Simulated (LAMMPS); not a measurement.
Consider a symmetric tilt boundary about [1-10] in NiAl (CsCl type), boundary plane (111) of one grain on (-1-11) of the other (0 K).

All values are model results, not measurements: classical force field (static), pair style meam, file MoCoNiVFeAlCr_2nn.meam (LAMMPS).

Starting crystal:

Space group Pm-3m (No. 221); a = b = c = 2.877 Å, α = β = γ = 90.00°

```tsv
atom	site	symmetry	x	y	z
Al	1b	m-3m	0.5000	0.5000	0.5000
Ni	1a	m-3m	0.0000	0.0000	0.0000
```

Question: Estimate the excess volume, the boundary energy (lowest found), the largest excess energy of an atom, the disorientation (full cubic symmetry) for this model.

Answer: excess volume: 0.36 Å; boundary energy (lowest found): 0.951 J/m²; largest excess energy of an atom: 0.28 eV; disorientation (full cubic symmetry): 60.00 °.
